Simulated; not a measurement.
MgB4 (Pnma, No. 62)

Level of theory: PBEsol (PAW).

Settings: plane-wave cutoff 520 eV, 6×8×6 k mesh (along the axes of the cell as run), scalar-relativistic PAW data made under PBE.

Cell: relaxed at this level.

For MgB4 (Pnma, No. 62), the voigt–Reuss–Hill bulk modulus is 162 GPa and the voigt–Reuss–Hill shear modulus (Hill average) comes out as 113 GPa. The Young modulus comes out as 275 GPa and the Poisson ratio is 0.217.

Elastic constants are with the ions relaxed.

Static lattice: no zero-point or thermal effects.
